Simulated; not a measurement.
Input and output of a zone-centre phonon calculation for SiC (F-43m, 2 atoms in the cell).

Computed with LDA (PW92), default PAW files made with PBE (plane waves).

```yaml
crystal:
  lattice:
    - [0.00000, 2.19090, 2.19090]
    - [2.19090, 0.00000, 2.19090]
    - [2.19090, 2.19090, 0.00000]
  atoms:
    - { symbol: Si, position: [0.00000, 0.00000, 0.00000] }
    - { symbol: C, position: [0.25000, 0.25000, 0.25000] }
```

Reference input (self-consistent single point, DFT, LDA (PW92), plane waves, default PAW files made with PBE): basis.ecutwfc = 420 eV; kpoints.mp_grid.grid = 10 10 10; hamiltonian.xc = lda; hamiltonian.pseudopotentials = {kind: paw} (the program's default PAW files); scf.occupations.method = fermi_dirac; scf.occupations.width = 0.05 eV. This run's input differs from it in these lines:

Input:
```diff
@@ -11,3 +11,3 @@
 kpoints:
-  mp_grid: { grid: [10, 10, 10] }
+  mp_grid: { grid: [12, 12, 12] }
 hamiltonian:
@@ -16,7 +16,8 @@
 scf:
-  occupations: { method: fermi_dirac, width: 0.05 }
-output:
-  forces: true
-  eigenvalues: true
-  stress: true
+  occupations: { method: fixed }
+phonons:
+  method: dfpt
+  qmesh: [1, 1, 1]
+  dielectric: true
+  rigid_motions: translations
```

The program printed (abridged):

```
SCF iter   1: F=—  HF=-852.185978 eV  |F-HF|=—  |Δ(HF+E_count)|=         —  Δρ=7.75e-3  dr2=1.36e-2  ethr=1.77e-3  ⟨swp⟩=4.6  Hψ=15866  notcnv=0  defer=503
all-band conjugate gradients solve this SCF's bands
preconditioner: auto → none
SCF iter   2: F=—  HF=-852.182342 eV  |F-HF|=—  |Δ(HF+E_count)|=   3.64e-3  Δρ=3.61e-3  dr2=1.42e-3  ethr=1.70e-4  ⟨swp⟩=2.2  Hψ=5233  notcnv=0  defer=548
SCF iter   3: F=—  HF=-852.181957 eV  |F-HF|=—  |Δ(HF+E_count)|=   3.85e-4  Δρ=1.49e-3  dr2=1.86e-4  ethr=1.78e-5  ⟨swp⟩=2.5  Hψ=3674  notcnv=0  defer=537
SCF iter   4: F=—  HF=-852.181911 eV  |F-HF|=—  |Δ(HF+E_count)|=   4.56e-5  Δρ=2.16e-4  dr2=4.34e-6  ethr=2.33e-6  ⟨swp⟩=1.0  Hψ=2240  notcnv=0  defer=240
SCF iter   5: F=—  HF=-852.181911 eV  |F-HF|=—  |Δ(HF+E_count)|=   2.22e-7  Δρ=8.85e-6  dr2=6.36e-9  ethr=5.43e-8  ⟨swp⟩=1.9  Hψ=3088  notcnv=0
SCF iter   6: F=—  HF=-852.181911 eV  |F-HF|=—  |Δ(HF+E_count)|=   2.39e-7  Δρ=1.68e-6  dr2=2.39e-10  ethr=7.95e-11  ⟨swp⟩=2.6  Hψ=3331  notcnv=0
SCF iter   7: F=-852.181911 eV  HF=-852.181911 eV  |F-HF|=2.27e-13  |Δ(HF+E_count)|=  9.91e-11  Δρ=1.47e-7  dr2=1.81e-12  ethr=1.25e-12  ⟨swp⟩=5.4  Hψ=8259  notcnv=0
SCF 1 converged in 7 iterations: F = -852.181911 eV  dr2 = 1.81e-12
DFPT response loops at Γ: preconditioner auto → none (the input reference at scf.mixing.eps_inf says where Resta's filter doesn't serve); β = 0.50 …
── the response to a field inside a basis, on 12×12×12 k-points: an SCF that follows is theirs, and a resumed run solves both again ──
Crystal: 2 atoms, lattice volume = 21.033 Å³
Bands: 5, of which v1, the nominal top of the filled ones, is band 4 counted from 1 (3 counted from 0)
k-points: 182 of 1728 (irreducible under 6 space group operations, time reversal used)
Initial density: handed on by an earlier stage of this run
Initial wavefunctions: pseudopotential atomic-orbital guess (no wavefunctions were taken with the density)
Eigensolver: Dense (182 Hₖ)
   [... lines left out ...]
Free energy (F): -852.181911 eV
Fermi energy:    9.040310 eV
   [... lines left out ...]
  largest difference from the sums on the solved wave vectors: F 1.98e-1 eV, S 4.61e-4 and C_V 2.54e-4 eV/K
  zero-point energy: 0.202065 eV/cell   skipped modes (ω ≤ 0): 3   left out of the sums: 3.62e-5 of the cell's modes …
```

The run took 11 SCF iterations in all, over two SCFs, of which the first converged in 7. 

Summary of the result:
- Free energy E − TS (on the zero of these files) = -852.1819 eV
- Top of the valence band (on the code's own zero) = 9.04 eV
- Gap on the k-point mesh = 1.33 eV
- Zone-centre frequencies (cm⁻¹; negative means imaginary) = 0, 0, 0, 765, 765, 765
- ε∞ at this k-point mesh, which may be far from converged in small-gap cells (xx, yy, zz) = 7.02, 7.02, 7.02
- Born charges at this mesh (mean of the diagonal, e) = Si 2.70, C -2.70

The starting cell has typed, rounded lattice constants, without a prior relaxation at this level. Its lattice was rescaled by up to half a per cent. The frequencies listed for the zone centre hold no LO-TO term. The zero-point energy in the log is interpolated from the force constants of a 1×1×1 supercell, so it is only a rough figure; a converged one needs phonons solved at more wave vectors.

Cost on one core of a shared machine: roughly 50 s.
